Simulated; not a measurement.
# Ga2S3 (space group P-3m1, No. 164)

Space group P-3m1 (No. 164); a = 3.5372 Å, b = 3.5372 Å, c = 9.2264 Å, α = 90.00°, β = 90.00°, γ = 120.00°

| atom | site | symmetry | x | y | z |
|---|---|---|---|---|---|
| Ga | 2d | 3m. | 0.3333 | 0.6667 | 0.1845 |
| S | 1a | -3m. | 0.0000 | 0.0000 | 0.0000 |
| S | 2d | 3m. | 0.6667 | 0.3333 | 0.3070 |

Method: r2SCAN (PAW, without spin-orbit coupling). Settings: 11×11×4 k-points, 0.05 eV Fermi–Dirac smearing.

```json
{
 "volume_per_atom": "19.99 Å³",
 "density": "3.91 g/cm³",
 "band_gap": "0.71 eV, indirect, K–Γ (53 % along) → M",
 "electron_mass": "0.15, 0.40, 0.87 mₑ",
 "Lowest conduction-band minima above the VBM": "M (1/2, 0, 0) 0.71 eV",
 "total_energy": "-2060.244 eV/atom (σ→0; compares only within this code and set-up)"
}
```

Masses are band curvatures over ±0.01 Å⁻¹ around the edge. Each relaxation kept the symmetry of its starting cell; stability was not tested. Ga2S3 in this structure type is a model phase that may not exist.
